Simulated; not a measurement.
Starting geometry of a relaxation of a model of amorphous Si39O82 on silicon (110), as a relaxation without the moments of this run left it. It is a model cell: composition and starting density were chosen by hand.

```xyz
205
Lattice="10.9400 0.0000 0.0000 0.0000 11.6036 0.0000 0.0000 0.0000 28.0491" Properties=species:S:1:pos:R:3 pbc="T T T"
Si     3.8778    11.5939     0.6348
Si     0.1339     2.1700     0.6604
Si     3.7779     4.0182    27.6809
Si    10.7299     5.9942     0.3001
Si     3.9810     7.7751     0.5860
Si    10.7280     9.3605     0.1689
Si     9.2734    11.1532     0.3680
Si     5.4527     1.6533     0.6625
Si     9.6477     3.9446     0.3344
Si     5.6378     6.1955     0.1301
Si     9.1724     7.6670     0.0020
Si     5.2562     9.7372     0.7418
Si     2.4111    11.5989     2.3928
Si     1.3354     2.0538     2.5948
Si     2.6270     3.9833     2.0350
Si     1.1270     5.7889     2.2431
Si     2.4273     7.7368     2.3259
Si     1.0849     9.6585     2.1765
Si     8.1500    11.3959     2.4470
Si     6.9120     1.7665     2.4271
Si     8.1543     3.7681     2.1931
Si     6.8050     5.7154     2.1541
Si     8.1814     7.6463     2.1518
Si     6.7875     9.5221     2.4678
Si     3.9748    11.5663     4.1633
Si    10.8102     1.9418     4.4239
Si     3.9777     3.8386     4.0269
Si    10.7493     5.7597     4.1738
Si     3.9495     7.6651     4.1857
Si    10.7889     9.5963     4.1852
Si     9.5136    11.5498     4.3490
Si     5.3470     1.8851     4.1933
Si     9.4057     3.8246     4.2195
Si     5.3512     5.7481     4.0867
Si     9.4118     7.6921     4.1400
Si     5.2818     9.6062     4.2657
Si     2.6183    11.5797     6.0941
Si     1.2729     1.9286     6.3308
Si     2.6757     3.8397     6.0554
Si     1.2454     5.7130     6.0264
Si     2.5959     7.6458     6.1430
Si     1.3062     9.6269     6.0389
Si     8.0747    11.5616     6.2587
Si     6.6299     1.8535     6.1824
Si     7.9719     3.7918     6.1120
Si     6.6713     5.7685     6.0857
Si     7.9729     7.7185     5.9859
Si     6.6441     9.6459     6.1899
Si     3.8846    11.5136     8.0663
Si    10.8509     1.9383     8.3220
Si     4.0255     3.9192     8.0340
Si    10.6274     5.7195     7.7752
Si     3.9336     7.6336     8.1186
Si    10.8652     9.5965     7.9355
Si     9.4972    11.5736     8.2160
Si     5.2150     1.8870     8.0909
Si     9.3587     3.7692     8.0239
Si     5.4395     5.8344     8.1308
Si     9.4714     7.7334     7.7456
Si     5.2535     9.5793     8.1135
Si     2.3081    11.4497     9.8227
Si     1.3451     1.9738    10.2817
Si     2.5640     3.9526     9.8797
Si     1.0025     5.6880     9.6456
Si     2.5266     7.4239    10.0230
Si     1.0890     9.3928     9.9835
Si     7.9425    11.5844    10.0474
Si     6.5279     1.9355    10.0199
Si     7.9404     3.8497     9.9370
Si     6.9829     5.9910    10.0343
Si     8.4425     7.8354     9.7977
Si     6.8068     9.4900     9.8635
Si     3.5845    11.5034    11.6971
Si     0.4778     1.9581    12.6401
Si     4.9138     4.5191    12.8468
Si     0.2030     5.8845    11.8396
Si     3.0837     5.5097    11.6736
Si    10.1397     8.6866    11.3257
Si     8.2761    10.9422    12.3133
Si     5.2079     2.2818    12.0215
Si     9.0368     3.5740    11.9622
Si     6.2661     6.3297    12.2552
Si     7.3587     7.1645    14.2571
Si     6.1681     9.8776    12.1254
Si     0.7374     5.0891    21.6072
Si     2.0196     2.5288    26.2146
Si     8.1942     2.4182    16.7196
Si     9.8653     7.4920    20.6773
Si     2.0010     5.2677    26.1858
Si     1.2033     9.5023    20.2036
Si     5.2650     5.6549    14.8691
Si     6.3658     1.7030    19.0276
Si     0.2999     0.7095    24.5278
Si     5.9856     0.0623    24.3820
Si     9.1929     2.6237    25.5787
Si     7.2288     0.5058    26.3277
Si     1.1989     9.4434    16.2649
Si    10.1847     7.0514    15.5550
Si     5.3684     8.3389    26.4292
Si     5.9092     4.1361    20.7226
Si     2.0469     6.6762    24.1714
Si     1.2826    11.4448    18.7871
Si     1.0841     9.4613    25.2168
Si     7.9251     5.5169    16.7849
Si     3.0680     4.8792    19.6598
Si     3.8064    11.4904    18.8198
Si     9.9138     2.7273    22.7954
Si     4.8858     8.0710    23.3989
Si     3.4297     8.9935    17.0278
Si     3.4200     4.2109    16.6694
Si     7.0463     1.6996    21.8503
Si     1.7200    11.1586    13.8667
Si     7.0776     6.9242    21.4177
Si     7.6231     7.7483    18.7338
Si     5.8172     8.7854    14.9264
Si     3.7845     9.7038    21.2003
Si     7.5057     1.7821    13.8476
Si     2.1580     2.1835    15.0386
Si     7.8618    10.2681    16.7195
Si    10.8878     2.7075    15.0876
Si     2.8470     7.9954    19.1174
Si     3.1508    11.4848    25.5215
Si     1.1489     4.7407    14.7191
O      2.5078     0.5843    14.8787
O      1.8569     4.4008    20.6379
O      7.3099     1.9618    15.4401
O      5.7964     9.7629    27.1455
O      1.3354     3.7989    25.4796
O      8.9427     7.5670    14.5951
O      0.7809     6.0294    26.9932
O      4.8448     4.9577    16.3374
O      9.0041     3.5815    26.8469
O      1.3805     5.7988    22.9318
O      6.9737     5.3319    21.0346
O      8.4617     0.4888    13.5041
O      6.3661     7.1593    26.9917
O      8.2735    11.1298    27.0473
O      9.4519     6.0463    16.6333
O      8.6424     7.3122    21.7828
O      0.1800    10.7013    24.5079
O      0.2757     6.1424    14.7034
O      9.9574     2.2273    11.8486
O      7.8867     1.6598    25.3657
O      2.2740     5.1265    15.9045
O      6.5390     0.6113    22.9906
O      1.0830     8.0354    24.4378
O      3.7272     1.5204    12.0794
O      7.6026     1.5359    17.9661
O      1.3409     2.0246    27.5711
O      2.6027    10.0780    24.9923
O      0.0391     8.2419    16.3379
O      2.7290     6.3697    19.1408
O      9.9433     4.8967    12.3741
O      9.7766     2.3099    16.3264
O      6.6656    10.0487    15.5855
O     10.6602     3.8543    21.9370
O      6.0266     1.5206    13.2450
O      7.4547     9.0769    17.8366
O      4.2914    11.0044    20.3595
O      9.4756     9.7897    12.3710
O     10.0072     1.0036     0.2679
O      3.5342     7.1921    23.6160
O      1.0509     9.9542    14.7069
O      1.6374     5.4442    12.6944
O      3.1950     4.0139    18.2758
O      1.9332     1.0965    25.1247
O      4.9359     1.0916    18.5355
O      3.3890     2.7094    16.0160
O      6.7066     7.8083    20.0856
O      5.5028     8.5848    24.8254
O      9.1768     7.5210    19.1939
O      7.1425     6.4356    17.8649
O      8.0589     3.2230    13.2560
O      0.7067     9.4264    26.7855
O      4.5092     8.4436    15.8852
O      9.4144     3.4309    24.1873
O      6.2047     1.2840    27.2652
O      5.3319     9.2393    13.4120
O      7.1356     5.7128    15.2859
O     10.7321     8.8705    20.8374
O      7.8727     3.9644    17.1348
O      6.0838     3.0272    21.9451
O      0.5838     0.3184    12.9742
O      3.2868    11.5360    27.0929
O      3.9871     8.3599    20.2844
O     10.4083     1.4943    25.6678
O      6.8690     0.9716    20.4139
O      5.1274    11.0260    11.5390
O     10.8584     6.2115    20.7670
O      4.6345     9.4833    22.5845
O      4.4005     0.3063    24.5608
O      4.9764     5.0645    27.1880
O      6.0570     7.2270    22.6424
O      0.8477    10.6461    17.3274
O      3.6007     2.7559    26.4823
O      4.8758     3.1624     0.6336
O     10.7505     7.4314    12.2279
O      2.1778     9.8287    21.5458
O      3.8001     7.9961    26.9002
O      6.2218     3.3100    19.3505
O      2.8683    10.5955    12.8630
O      0.0169     1.4574    23.1183
O      4.4164     4.7635    20.5831
O      4.1263    10.3915    17.6189
O      8.6168     2.0789    22.0531
```

The numbers are results of PBE, scalar-relativistic without spin-orbit coupling (plane waves to 420 eV, PAW), not measurements. Sampling: the zone centre alone; Fermi-Dirac width 0.01 eV; collinear spin, started from moments on atoms (at the end a net moment of 0.0 μB, with unpaired spins of both signs, a broken-symmetry state; no other order was tried). The cell may change along c alone.

Cut-offs for bonds: Si-Si 2.60 Å, Si-O 2.02 Å, O-O 1.58 Å. Two cations that share two anions don't count as bonded, nor two that share one unless they lie closer than Si-Si 2.38 Å.

Question: What does the relaxation do?

Answer: The energy falls by 0 meV/atom in 13 steps, and the largest force component goes from 0.34 to 0.014 eV/Å. The calculation finished and met its thresholds. The volume changes by +0.0 %, to 3562.3 Å³ (the energy change holds a step of up to some meV/atom where a fresh plane-wave basis is taken at the new cell). Stress components of up to 1.8 GPa stay. Mean coordination at one set of cut-offs (metal atoms count anions alone where O, N, F or Cl are present; crystal and film together): Si 3.89 to 3.89, O 2.02 to 2.02.

Question: Which 12 atoms move most, and how (Å, apart from the cell's own change and a common shift)?

Answer: 
| atom | dx | dy | dz |
|---|---|---|---|
| Si102 | 0.06 | -0.10 | -0.02 |
| Si11 | -0.03 | 0.01 | -0.06 |
| Si90 | -0.01 | -0.06 | 0.02 |
| Si94 | 0.00 | 0.05 | 0.03 |
| Si82 | 0.04 | -0.02 | -0.01 |
| Si106 | 0.03 | 0.02 | -0.01 |
| Si91 | -0.02 | 0.02 | 0.02 |
| O159 | -0.03 | 0.02 | 0.00 |
| Si115 | 0.00 | -0.03 | -0.02 |
| Si119 | -0.01 | -0.03 | -0.01 |
| Si23 | 0.02 | 0.00 | -0.03 |
| O131 | 0.01 | -0.03 | 0.02 |
